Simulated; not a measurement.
**What biaxial strain +1.25 %, plane normal [111], relaxed out of plane does to MgTe**

The reference is MgTe in the zinc blende structure (space group F-43m, No. 216; a = 6.4393 Å). Axes: x, y, z lie along the cube axes.

Now apply this change: biaxial strain +1.25 %, plane normal [111], relaxed out of plane (Cartesian); in-plane vectors clamped, the third vector and the atoms free.

Level of theory: PBEsol, PAW, 420 eV (without spin-orbit coupling). Γ-centred 9×9×9 mesh, Fermi–Dirac width 0.05 eV.

```json
[
 {"quantity": "volume per atom", "base": "33.38 Å³", "changed": "33.84 Å³", "shift": "+0.465 Å³"},
 {"quantity": "space group", "base": "F-43m (No. 216)", "changed": "R3m (No. 160)", "shift": "–"},
 {"quantity": "shortest interatomic distance", "base": "2.788 Å", "changed": "2.791 Å", "shift": "+0.003 Å"},
 {"quantity": "energy relative to the base (free energy F)", "base": "0 meV/atom", "changed": "+2.0 meV/atom", "shift": "+2.0 meV/atom"},
 {"quantity": "pressure (mean of the normal stresses, compression positive)", "base": "-0.01 GPa", "changed": "-0.51 GPa", "shift": "-0.50 GPa"},
 {"quantity": "band gap", "base": "2.35 eV", "changed": "2.19 eV", "shift": "-0.16 eV"},
 {"quantity": "gap character", "base": "direct at Γ", "changed": "direct at Γ", "shift": "–"},
 {"quantity": "electron mass", "base": "0.16 mₑ (at Γ)", "changed": "0.17 mₑ out of plane, 0.16 mₑ in plane (at Γ)", "shift": "–"},
 {"quantity": "hole mass", "base": "–", "changed": "0.15 mₑ out of plane, 1.9 mₑ in plane (at Γ)", "shift": "–"},
 {"quantity": "valence-band top at Γ (three highest levels, from the VBM)", "base": "0.00, 0.00, 0.00 eV", "changed": "0.00, -0.13, -0.13 eV", "shift": "–"},
 {"quantity": "valley order (the lowest conduction-band minima on the path, energy above the VBM, named in the base's zone)", "base": "Γ 2.35 eV; X along ⟨100⟩ 2.71 eV; L along ⟨111⟩ 3.18 eV", "changed": "Γ 2.19 eV; X along [001] 2.63 eV; L along [111] 2.94 eV; L along [1-1-1] 3.09 eV", "shift": "–"},
 {"quantity": "out-of-plane strain", "base": "–", "changed": "-1.09 %", "shift": "–"},
 {"quantity": "ratio −ε⊥/ε∥", "base": "–", "changed": "0.88", "shift": "–"},
 {"quantity": "mean in-plane stress (compression positive)", "base": "–", "changed": "-0.8 GPa", "shift": "–"}
]
```

Final structure (turned so that z lies along the plane normal):

```xyz
2
Lattice="4.6102 0.0000 0.0000 2.3051 3.9925 0.0000 2.3051 -1.3308 3.6770" Properties=species:S:1:pos:R:3 pbc="T T T"
Mg     0.0000     0.0000    -0.0167
Te     4.6102     0.0000     2.7745
```

Cost of the whole job for the changed cell (relaxation, final SCF and bands): roughly 70 core-seconds.

With Te present, leaving out spin-orbit coupling can change the band edges. Masses are band curvatures over ±0.01 Å⁻¹ around the edge. No phonon test of stability was made. k-point labels follow each cell's own Brillouin zone.
